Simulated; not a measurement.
Input:

```yaml
crystal:
  lattice:
    - [0.00000, 2.40887, 2.42806]
    - [2.42806, 0.00000, 2.42806]
    - [2.42806, 2.40887, 0.00000]
  atoms:
    - { symbol: Y, position: [0.50000, 0.50000, 0.50000] }
    - { symbol: N, position: [0.00000, 0.00000, 0.00000] }
```

No spin polarisation.

Computed with PBEsol (plane waves to 420 eV, PAW, without spin-orbit coupling). Γ-centred 12×12×12 mesh, Fermi–Dirac width 0.05 eV.

Q: What is the computed pressure (mean of the normal stresses, compression positive)?

A: 1.4 GPa.

Q: What band gap does the calculation give?

A: Zero.

Q: What is the computed space group?

A: I4/mmm (No. 139).

The cells carry an imposed strain or load. Stability against distortions was not tested. All final runs are without spin polarisation. The cell was made from YN in the rock salt structure (space group Fm-3m, No. 225) by this change: uniaxial strain ε_yy = −0.79 %. Gaps under 0.05 eV, about the width of the smearing, are given as zero. A zero or small gap of YN can be the functional's error rather than a property of the material.

The program is an electronic-structure code.
